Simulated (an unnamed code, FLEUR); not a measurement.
A FLEUR input for a self-consistent single point of PbSe2 (I4/mcm, 6 atoms in the cell) (DFT, LDA (Perdew-Zunger), all-electron FLAPW (FLEUR), scalar-relativistic valence):

Input of the input generator:

```
PbSe2
&input film=f /
-6.0858610946 6.0858610946 7.3327855396
6.0858610946 -6.0858610946 7.3327855396
6.0858610946 6.0858610946 -7.3327855396
1.0
1.0 1.0 1.0

6
82 0.2500000000 0.2500000000 0.0000000000
82 0.7500000000 0.7500000000 0.0000000000
34 0.6298200000 0.1298200000 0.7596400000
34 0.3701800000 0.8701800000 0.2403600000
34 0.1298200000 0.3701800000 0.5000000000
34 0.8701800000 0.6298200000 0.5000000000

&comp jspins=1 /
&exco xctyp='pz' /
&kpt div1=4 div2=4 div3=4 gamma=t /
&end /
```

```xml
<?xml version="1.0" encoding="UTF-8" standalone="no"?>
<fleurInput fleurInputVersion="0.39">
   <comment>
      PbSe2                                                                                               
   </comment>
   <calculationSetup>
      <cutoffs Kmax="3.9" Gmax="15.6" GmaxXC="15.6" numbands="0"/>
      <scfLoop itmax="80" minDistance="0.00001" maxIterBroyd="99" imix="Anderson" alpha="0.05" precondParam="0.0" spinf="2.0"/>
      <coreElectrons ctail="T" frcor="F" kcrel="0" coretail_lmax="0"/>
      <xcFunctional name="pz" relativisticCorrections="F"/>
      <magnetism jspins="1"/>
      <soc l_soc="F" theta="0.0" phi="0.0" spav="F"/>
      <expertModes spex="0" secvar="F"/>
      <geometryOptimization l_f="T" forcealpha="1.0" forcemix="BFGS" epsdisp="0.00001" epsforce="0.00001"/>
      <ldaU l_linMix="F" mixParam="0.05" spinf="1.0"/>
   </calculationSetup>
   <cell>
      <bzIntegration valenceElectrons="92.0" mode="gauss" fermiSmearingEnergy="0.00734986">
         <kPointListSelection listName="default-1"/>
         <!-- k-points included here -->
         <xi:include xmlns:xi="http://www.w3.org/2001/XInclude" href="kpts.xml"> </xi:include>
      </bzIntegration>
      <!-- symmetry operations included here -->
      <xi:include xmlns:xi="http://www.w3.org/2001/XInclude" href="sym.xml"> </xi:include>
      <bulkLattice scale="1.0">
         <bravaisMatrix>
            <row-1>   -6.0858610946000002     6.0858610946000002     7.3327855395999997</row-1>
            <row-2>    6.0858610946000002    -6.0858610946000002     7.3327855395999997</row-2>
            <row-3>    6.0858610946000002     6.0858610946000002    -7.3327855395999997</row-3>
         </bravaisMatrix>
      </bulkLattice>
   </cell>
   <atomSpecies>
      <species name="Lead (Pb)" element="Pb" atomicNumber="82">
         <mtSphere radius="2.68" gridPoints="925" logIncrement="0.015"/>
         <atomicCutoffs lmax="10" lnonsphr="8"/>
         <electronConfig flipSpins="F">
            <coreConfig>(1s1/2) (2s1/2) (2p1/2) (2p3/2) (3s1/2) (3p1/2) (3p3/2) (4s1/2) (3d3/2) (3d5/2) (4p1/2) (4p3/2) (5s1/2) (4d3/2) (4d5/2) (4f5/2) (4f7/2) (5p1/2) (5p3/2)</coreConfig>
            <valenceConfig>(6s1/2) (5d3/2) (5d5/2) (6p1/2) (6p3/2)</valenceConfig>
            <stateOccupation state="(6p1/2)" spinUp="0.3333333333333" spinDown="0.3333333333333"/>
            <stateOccupation state="(6p3/2)" spinUp="0.6666666666667" spinDown="0.6666666666667"/>
         </electronConfig>
         <energyParameters s="6" p="6" d="6" f="5"/>
         <lo type="SCLO" l="2" n="5" eDeriv="0"/>
      </species>
      <species name="Selenium (Se)" element="Se" atomicNumber="34">
         <mtSphere radius="2.09" gridPoints="721" logIncrement="0.017"/>
         <atomicCutoffs lmax="8" lnonsphr="6"/>
         <electronConfig flipSpins="F">
            <coreConfig>(1s1/2) (2s1/2) (2p1/2) (2p3/2) (3s1/2) (3p1/2) (3p3/2)</coreConfig>
            <valenceConfig>(4s1/2) (3d3/2) (3d5/2) (4p1/2) (4p3/2)</valenceConfig>
            <stateOccupation state="(4p1/2)" spinUp="0.6666666666667" spinDown="0.6666666666667"/>
            <stateOccupation state="(4p3/2)" spinUp="1.3333333333333" spinDown="1.3333333333333"/>
         </electronConfig>
         <energyParameters s="4" p="4" d="3" f="4"/>
         <lo type="HELO" l="2" n="4" eDeriv="0"/>
      </species>
   </atomSpecies>
   <atomGroups>
      <atomGroup species="Lead (Pb)">
         <relPos label="                   1">1.000/4.000 1.000/4.000 .0000000000</relPos>
         <relPos label="                   2">-1.000/4.000 -1.000/4.000 .0000000000</relPos>
         <force calculate="T" relaxXYZ="TTT"/>
      </atomGroup>
      <atomGroup species="Selenium (Se)">
         <relPos label="                   3">-.3701800000 .1298200000 -.2403600000</relPos>
         <relPos label="                   4">.3701800000 -.1298200000 .2403600000</relPos>
         <relPos label="                   5">.1298200000 .3701800000 1.000/2.000</relPos>
         <relPos label="                   6">-.1298200000 -.3701800000 1.000/2.000</relPos>
         <force calculate="T" relaxXYZ="TTT"/>
      </atomGroup>
   </atomGroups>
   <output dos="F" band="F" slice="F">
      <checks vchk="F" cdinf="F"/>
      <bandDOS minEnergy="-.5*Htr" maxEnergy="0.5*Htr" sigma="0.015" storeEVData="T"/>
      <vacuumDOS vacdos="F" integ="F" star="F" nstars="0" locx1="0.0" locy1="0.0" locx2="0.0" locy2="0.0" nstm="0" tworkf="0.0"/>
      <unfoldingBand unfoldBand="F" supercellX="1" supercellY="1" supercellZ="1"/>
      <plotting iplot="0" polar="F">
         <plot TwoD="T" vec1="  1.0  0.0  0.0" vec2="  0.0  1.0  0.0" vec3="  0.0  0.0  1.0" zero="  0.0  0.0  0.0" file="plot"/>
      </plotting>
      <chargeDensitySlicing numkpt="0" minEigenval="0.0" maxEigenval="0.0" nnne="0" pallst="F"/>
      <specialOutput eonly="F"/>
      <magneticCircularDichroism mcd="F" energyLo="-10.0" energyUp="0.0"/>
   </output>
  <!-- We include the file relax.xml here to enable relaxations (see documentation) -->
  <xi:include xmlns:xi="http://www.w3.org/2001/XInclude" href="relax.xml"> <xi:fallback/> </xi:include>
</fleurInput>
```

**Question.** Write the same calculation as an input for the unnamed code.

**Answer.** One input that does it (others would too):

Unnamed-code input:
```yaml
# PbSe2
crystal:
  lattice:
    - [-3.220499, 3.220499, 3.880343]
    - [3.220499, -3.220499, 3.880343]
    - [3.220499, 3.220499, -3.880343]
  atoms:
    - { symbol: Pb, position_ang: [0.000000, 0.000000, 1.940171] }
    - { symbol: Pb, position_ang: [0.000000, -0.000000, 5.820514] }
    - { symbol: Se, position_ang: [0.836170, 4.056669, 0.000000] }
    - { symbol: Se, position_ang: [2.384329, -0.836170, 3.880343] }
    - { symbol: Se, position_ang: [2.384329, 0.836170, 0.000000] }
    - { symbol: Se, position_ang: [0.836170, 2.384329, 3.880343] }
kpoints:
  mp_grid:
    grid: [4, 4, 4]
hamiltonian:
  xc: lda
  pseudopotentials:
    paw: { folder: ./paw }
    kind: paw
scf:
  occupations:
    method: gaussian
    width: 0.0147 Ry
output:
  forces: true
  eigenvalues: true
  stress: true
```

Basis settings and potentials, where a program has them, do not carry over. This input uses DFT, LDA (PW92), plane waves, PAW files made with PBE. LDA parametrisations can differ slightly between programs. The width in Ry is rounded to four decimals.

The starting cell comes from a database of computed structures (which also holds hypothetical and non-ambient phases and stackings), without a prior relaxation at this level. Its lattice was rescaled by a random factor within 2.5 % of one.
